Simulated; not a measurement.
How far PBE and r2SCAN part for BP, biaxial strain +2.18 %, plane normal [110], relaxed out of plane

Start from BP in the zinc blende structure (space group F-43m, No. 216; a = 4.548 Å). Axes: x, y, z lie along the cube axes.

(Cell as relaxed with PBE.)

Levels (PAW, earlier PAW set): PBE (420 eV, no SOC); r2SCAN (500 eV, no spin-orbit coupling).

Each level relaxes its own structure.

```tsv
base	PBE	r2SCAN
volume per atom	11.76 Å³	11.67 Å³
lattice parameter a	4.548 Å	4.536 Å
band gap	1.25 eV	1.41 eV
```

One thing is altered: tensile biaxial strain of 2.18 % in the plane normal to [110], as in epitaxy on a mismatched substrate; the out-of-plane cell vector and the atoms relax.

```tsv
quantity	PBE	r2SCAN
out-of-plane strain	-0.46 %	[?]
pressure (mean of the normal stresses, compression positive)	-5.74 GPa	[?]
smallest direct gap	2.96 eV	[?]
```

Question: Predict the r2SCAN column.

Answer: 
- out-of-plane strain, r2SCAN: -0.42 %
- pressure (mean of the normal stresses, compression positive), r2SCAN: -6.06 GPa
- smallest direct gap, r2SCAN: 3.15 eV

PBE's out-of-plane strain lies 0.033 % below r2SCAN's; PBE's pressure lies 0.32 GPa above r2SCAN's; PBE's smallest direct gap lies 0.19 eV below r2SCAN's. Neither level is exact; r2SCAN is the comparison here, not a measurement.

A biaxial case was relaxed in a doubled cell and then solved in the primitive one. Stability against distortions was not tested.
